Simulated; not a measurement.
Starting structure for CO on the 1x1 (0001) surface of corundum (cut with top plane Al), one in a 1x1 cell, started at the site 'hollow Al-O-O-O over O at depth 2.3 Å #2'.

Host crystal: corundum, with a band gap (PBE, scalar-relativistic without spin-orbit coupling).

```yaml
crystal:
  lattice:
    - [4.80875, 0.00000, 0.00000]
    - [-2.40438, 4.16450, 0.00000]
    - [0.00000, 0.00000, 27.50000]
  atoms:
    - { symbol: Al, position: [0.66667, 0.33333, 0.37743] }
    - { symbol: O, position: [0.65631, 0.68187, 0.38078] }
    - { symbol: O, position: [0.31813, 0.97443, 0.38078] }
    - { symbol: O, position: [0.02557, 0.34369, 0.38078] }
    - { symbol: Al, position: [0.00000, 0.00000, 0.41229] }
    - { symbol: Al, position: [0.33333, 0.66667, 0.42276] }
    - { symbol: O, position: [0.31288, 0.31024, 0.45957] }
    - { symbol: O, position: [0.99736, 0.68712, 0.45957] }
    - { symbol: O, position: [0.68976, 0.00264, 0.45957] }
    - { symbol: Al, position: [0.66667, 0.33333, 0.49258] }
    - { symbol: Al, position: [0.00000, 0.00000, 0.50742] }
    - { symbol: O, position: [0.97691, 0.33070, 0.54043] }
    - { symbol: O, position: [0.66930, 0.64621, 0.54043] }
    - { symbol: O, position: [0.35379, 0.02309, 0.54043] }
    - { symbol: Al, position: [0.33333, 0.66667, 0.57724] }
    - { symbol: Al, position: [0.66667, 0.33333, 0.58771] }
    - { symbol: O, position: [0.64110, 0.98964, 0.61922] }
    - { symbol: O, position: [0.34854, 0.35890, 0.61922] }
    - { symbol: O, position: [0.01036, 0.65146, 0.61922] }
    - { symbol: Al, position: [0.00000, 0.00000, 0.62257] }
    - { symbol: C, position: [0.33821, 0.02931, 0.69166] }
    - { symbol: O, position: [0.33821, 0.02931, 0.73348] }
```

Level of theory: PBE (plane waves to 420 eV, PAW).

Slab: 22 atoms, 6.7 Å thick at the start under the adsorbate (thin: gaps and levels are the slab's own); k 6x6x1, smearing 0.01 eV, dipole-corrected; 9 atoms held, the rest relaxed; no symmetry held; no spin, no spin-orbit, no U, no dispersion correction. Held atoms (counted from 1): 1, 2, 3, 4, 5, 6, 7, 8, 9.

### Question
Which atoms move most when this structure relaxes, how far, and what energy is gained?

### Answer
the energy falls by 0.87 eV. At the end it is bonded to Al. In PBE it is, or lies within 0.03 eV of, the lowest of the starts that converged. Moves over a fifth of the largest (Å, atoms counted from 1):

| atom | Δx | Δy | Δz |
|---|---|---|---|
| C21 | -1.16 | -0.10 | 0.39 |
| O22 | -0.74 | -0.08 | 0.30 |

Path of the relaxation:

```
step  E − E_final (eV)  largest force component (eV/Å)
----  ----------------  ------------------------------
1                0.866                           2.267
3                0.375                           4.473
5                0.053                           1.039
7                0.008                           0.080
9                0.002                           0.157
12               0.000                           0.020
14               0.000                           0.046
16               0.000                           0.010
```
